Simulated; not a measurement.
Structure of amorphous germanium telluride (Ge₂₄Te₂₄) (periodic cell): The frame is taken from the quench, at a set temperature of 300 K (mean kinetic temperature of the stretch 307 K), run with the CHGNet potential and a short-range wall. The volume is set by the preparation, not predicted. It is a model cell: composition and starting density were chosen by hand, and all elements were melted together. Levels lie close to the Fermi energy in this frame, and no moments were tried. The stretch lasted under a few ps.

```
CELL_PARAMETERS angstrom
     11.22896     0.00000     0.00000
      0.00000    11.22896     0.00000
      0.00000     0.00000    11.22896
ATOMIC_POSITIONS crystal
  Ge 0.38980 0.54428 0.36908
  Ge 0.07013 0.04017 0.06496
  Ge 0.70817 0.35335 0.06931
  Ge 0.71562 0.03082 0.95806
  Ge 0.36194 0.61595 0.89018
  Ge 0.64018 0.61496 0.10443
  Ge 0.44729 0.10883 0.56126
  Ge 0.99806 0.65435 0.86208
  Ge 0.29319 0.81618 0.29663
  Ge 0.99081 0.36566 0.35872
  Ge 0.10958 0.83254 0.59061
  Ge 0.17163 0.21574 0.33610
  Ge 0.05663 0.35894 0.90492
  Ge 0.56246 0.43146 0.53208
  Ge 0.55551 0.74117 0.91845
  Ge 0.33678 0.34974 0.44508
  Ge 0.61358 0.33908 0.27558
  Ge 0.63134 0.70302 0.28764
  Ge 0.91540 0.38157 0.71169
  Ge 0.36184 0.99894 0.85985
  Ge 0.91705 0.71242 0.35060
  Ge 0.69498 0.36604 0.84707
  Ge 0.35878 0.43529 0.66377
  Ge 0.74910 0.05982 0.43087
  Te 0.11583 0.97492 0.37414
  Te 0.01898 0.59113 0.62982
  Te 0.76590 0.47723 0.39123
  Te 0.90029 0.85984 0.17183
  Te 0.85889 0.21424 0.23412
  Te 0.10622 0.93259 0.82412
  Te 0.41250 0.50499 0.12230
  Te 0.29567 0.21733 0.74390
  Te 0.19698 0.23340 0.09534
  Te 0.39765 0.86708 0.07040
  Te 0.30968 0.67986 0.67742
  Te 0.92877 0.14591 0.88958
  Te 0.47562 0.78650 0.45572
  Te 0.80597 0.78261 0.87078
  Te 0.92443 0.49665 0.04111
  Te 0.56255 0.94725 0.73556
  Te 0.16623 0.61531 0.26394
  Te 0.53524 0.19852 0.98037
  Te 0.84537 0.86317 0.53709
  Te 0.65273 0.21653 0.61730
  Te 0.66487 0.93936 0.23627
  Te 0.97577 0.21822 0.56588
  Te 0.43129 0.15187 0.31505
  Te 0.65633 0.57138 0.72304
```

The numbers are results of PBE-D3(BJ), scalar-relativistic without spin-orbit coupling, PAW (unnamed code default set, large-core Te) (plane waves to 420 eV), not measurements. Sampling: one k-point at (1/4, 1/4, 1/4); Fermi-Dirac width 0.05 eV; no spin polarisation. One k-point is coarse where levels lie close to the Fermi energy, as here: forces can move by some tenths of an eV/Å on a denser mesh.

What static pressure (without the ions' kinetic part) does the frame have on this sampling and cutoff?

0.54 GPa

List the forces that the calculation returns.


| atom | Fx | Fy | Fz |
|---|---|---|---|
| Ge1 | -0.14 | 0.76 | -0.60 |
| Ge2 | -0.25 | -0.56 | 0.22 |
| Ge3 | 0.16 | 0.57 | 0.54 |
| Ge4 | -0.55 | -0.08 | -0.09 |
| Ge5 | -0.06 | 0.08 | 0.46 |
| Ge6 | -0.33 | -1.13 | -2.57 |
| Ge7 | -0.45 | -0.46 | 0.40 |
| Ge8 | 0.87 | 0.39 | 0.41 |
| Ge9 | -0.14 | 0.56 | -0.18 |
| Ge10 | 0.26 | 0.03 | 0.40 |
| Ge11 | -0.34 | 0.38 | 0.04 |
| Ge12 | 0.16 | -0.01 | 0.20 |
| Ge13 | 0.38 | -0.20 | 0.08 |
| Ge14 | 0.29 | 0.03 | 0.47 |
| Ge15 | 0.36 | -0.09 | -0.04 |
| Ge16 | -0.54 | -0.94 | 0.12 |
| Ge17 | -0.62 | -0.21 | -0.27 |
| Ge18 | 0.59 | 1.02 | 2.24 |
| Ge19 | -0.16 | 0.70 | 0.36 |
| Ge20 | -0.23 | 0.20 | 0.22 |
| Ge21 | -0.02 | -0.51 | 0.57 |
| Ge22 | 0.08 | -0.19 | -0.93 |
| Ge23 | 0.44 | 0.13 | 0.28 |
| Ge24 | 0.54 | 0.25 | 0.01 |
| Te25 | 0.45 | 0.06 | -0.08 |
| Te26 | -0.34 | -0.66 | -0.35 |
| Te27 | 0.24 | 1.14 | 0.39 |
| Te28 | -0.09 | -0.02 | -0.74 |
| Te29 | -0.09 | -0.98 | -0.26 |
| Te30 | 0.29 | -0.68 | -0.19 |
| Te31 | 0.63 | -0.36 | 0.62 |
| Te32 | -0.29 | -0.12 | -0.15 |
| Te33 | 0.72 | 0.70 | -0.27 |
| Te34 | -0.30 | 0.05 | -0.14 |
| Te35 | -0.10 | 0.42 | -0.61 |
| Te36 | -0.67 | 0.19 | -0.17 |
| Te37 | 0.01 | -0.01 | 0.11 |
| Te38 | -0.40 | 0.53 | -0.36 |
| Te39 | 0.06 | 0.11 | 0.19 |
| Te40 | 0.44 | -0.82 | 0.48 |
| Te41 | -0.27 | -0.02 | 0.36 |
| Te42 | -0.20 | -0.08 | 0.11 |
| Te43 | -0.08 | -0.19 | 0.21 |
| Te44 | -0.19 | 0.48 | 0.13 |
| Te45 | -0.64 | -0.02 | -0.81 |
| Te46 | 0.29 | -0.13 | -0.72 |
| Te47 | 0.39 | -0.33 | -0.21 |
| Te48 | -0.18 | 0.05 | 0.09 |
(forces in eV/Å)
